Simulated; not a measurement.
Take HgTe in the zinc blende structure (space group F-43m, No. 216) as the base.

```
CELL_PARAMETERS angstrom
      0.00000     3.21750     3.21750
      3.21750     0.00000     3.21750
      3.21750     3.21750     0.00000
ATOMIC_POSITIONS crystal
  Hg 0.00000 0.00000 0.00000
  Te 0.25000 0.25000 0.25000
```

Cartesian axes are those of the cell as printed.

All numbers come from LDA, scalar-relativistic without spin-orbit coupling.

For the base:

```
Property   Result
--------  -------
Pressure  0.0 GPa
```

It is then changed as follows: the cell is compressed by 0.50 % along z with no lateral relaxation; the atoms relax in the strained cell.

Q: What does the calculation give for the valley order and pressure after the change?

A: The valley order (the lowest conduction-band minima on the path, energy above the VBM, named in the base's zone) amounts to Γ 0.02 eV; L along [1-11] 0.58 eV; the pressure (mean of the normal stresses, compression positive) goes from zero to 0.2 GPa.

With Hg and Te present, leaving out spin-orbit coupling can change the band edges. Stability against distortions was not tested. All final runs are without spin polarisation. In the base the highest filled and lowest empty bands touch at Γ, so it has no gap; the 0.02 eV at Γ is their splitting under the strain. It is smaller than the smearing width of 0.05 eV and, without spin-orbit coupling, is no prediction of a real gap.
